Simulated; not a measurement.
**Response to strain in C**

The parent structure is C in the diamond structure (space group Fd-3m, No. 227; a = 3.5716 Å). Axes: x, y, z lie along the cube axes.

Strains are applied to the cell and any free atomic positions relax; under biaxial strain the out-of-plane vector relaxes too; under stress the whole cell relaxes.

Computed with an electronic-structure code, PBE, PAW, cutoff 420 eV, spin-orbit coupling left out, earlier PAW set.

Notes on the quantities. energy relative to the base: free energy F; pressure: mean of the normal stresses, compression positive.

```tsv
change	band gap	gap character	energy relative to the base	pressure	shortest interatomic distance
base	4.13 eV	indirect, Γ → Γ–X (71 % along)	0 meV/atom	0.0 kbar	1.547 Å
biaxial strain +2.93 %, plane normal [001], relaxed out of plane	3.15 eV	indirect, Γ → Γ–M (75 % along)	+33 meV/atom	-200.2 kbar	1.574 Å
biaxial strain −3.00 %, plane normal [110], relaxed out of plane	3.66 eV	indirect, Γ → Γ–X (87 % along)	…	273.2 kbar	…
biaxial strain +1.45 %, plane normal [110], relaxed out of plane	3.96 eV	indirect, Γ → Γ–T (74 % along)	+8.8 meV/atom	-110.1 kbar	1.553 Å
biaxial strain +2.46 %, plane normal [110], relaxed out of plane	3.85 eV	indirect, Γ → Γ–T (74 % along)	+25 meV/atom	-179.0 kbar	1.557 Å
biaxial strain −0.55 %, plane normal [111], relaxed out of plane	4.15 eV	indirect, Γ → F–Γ (25 % along)	…	46.3 kbar	1.539 Å
biaxial strain +1.13 %, plane normal [111], relaxed out of plane	4.07 eV	indirect, Γ → F–Γ (26 % along)	+5.4 meV/atom	-87.9 kbar	1.546 Å
isotropic strain −1.70 %	4.25 eV	indirect, Γ → Γ–X (71 % along)	…	244.8 kbar	1.520 Å
isotropic strain +3.17 %	3.93 eV	–	+64 meV/atom	-339.9 kbar	1.596 Å
uniaxial stress, 3 GPa tension along z	4.08 eV	indirect, Γ → Γ–X (75 % along)	+0.2 meV/atom	–	1.548 Å
```

Q: Some entries are withheld; estimate them.

A: 
- biaxial strain −3.00 %, plane normal [110], relaxed out of plane, energy relative to the base: +41 meV/atom
- biaxial strain −3.00 %, plane normal [110], relaxed out of plane, shortest interatomic distance: 1.503 Å
- biaxial strain −0.55 %, plane normal [111], relaxed out of plane, energy relative to the base: +1.3 meV/atom
- isotropic strain −1.70 %, energy relative to the base: +21 meV/atom

A biaxial case was relaxed in a doubled cell and then solved in the primitive one. Beyond what the load breaks, stability against distortions was not tested. Labels are those of the standard path for the cell's own space group.
